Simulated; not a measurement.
Effect of Pd vacancy on Na2PdH4

Base system: a 14-atom supercell of Na2PdH4 (space group I4/mmm, No. 139; a = 5.256 Å, c = 6.530 Å; a cell from a computed database, its experimental status unchecked) at its relaxed geometry.

Modification: a neutral Pd vacancy, atoms relaxed at fixed cell, starting from a slightly rattled geometry.

Method: PBEsol, no spin-orbit coupling. k-mesh 5×4×5 (Γ-centred); smearing 0.01 eV (Fermi–Dirac).

The pressure goes from zero to -1.0 GPa and the largest displacement of a host atom from its site in the perfect cell amounts to 2.37 Å.

Cost of the whole job for the changed cell (relaxation, final SCF and bands): around 28 core-minutes (rough).

The magnetic state is the one reached from the starting moments; the real material's order can differ, and small cells can't hold many antiferromagnetic ones. In so small a cell the defect repeats every few ångströms: this is an ordered compound, not a dilute defect. Seeded moments were not kept for Pd vacancy. The defect cell is spin-polarised and ends with 0.0 μB.
